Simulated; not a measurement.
Band-edge transport in semiconductors and insulators: AlAs (F-43m) under several functionals (unnamed code without spin-orbit coupling). The PBE cell:

```
CELL_PARAMETERS angstrom
      0.00000     2.86419     2.86419
      2.86419     0.00000     2.86419
      2.86419     2.86419     0.00000
ATOMIC_POSITIONS crystal
  Al 0.00000 0.00000 0.00000
  As 0.75000 0.75000 0.75000
```

```
Functional  cell relaxed with  volume (Å³/atom)  band gap  electron conductivity mass  hole conductivity mass  Seebeck coefficient, n-type 1e19 cm⁻³
----------  -----------------  ----------------  --------  --------------------------  ----------------------  -------------------------------------
PBE                       PBE             23.50   1.50 eV                     0.34 mₑ                 0.53 mₑ                              -269 μV/K
PBEsol                 PBEsol             22.84   1.34 eV                     0.33 mₑ                 0.51 mₑ                              -263 μV/K
r2SCAN                 PBEsol             22.84   1.81 eV                     0.33 mₑ                 0.52 mₑ                              -264 μV/K
HSE06                  PBEsol             22.84       [?]                         [?]                     [?]                                    [?]
```

Q: Given the cheaper levels, estimate the HSE06 row.

A: 
- HSE06, band gap: 2.09 eV
- HSE06, electron conductivity mass: 0.32 mₑ
- HSE06, hole conductivity mass: 0.50 mₑ
- HSE06, Seebeck coefficient, n-type 1e19 cm⁻³: -260 μV/K

For the band gap, PBE gives 1.50 eV and HSE06 2.09 eV: PBE, in its own larger cell, lies 28 % below.

Masses are for dilute carriers at 300 K, harmonic means over directions unless an axis is named. Seebeck coefficients are for the stated density at 300 K, with one relaxation time for all states and whether or not that doping can be reached. Spin-orbit coupling is left out; without it the split-off band stays level with the other two at the valence-band top, so hole values can shift.
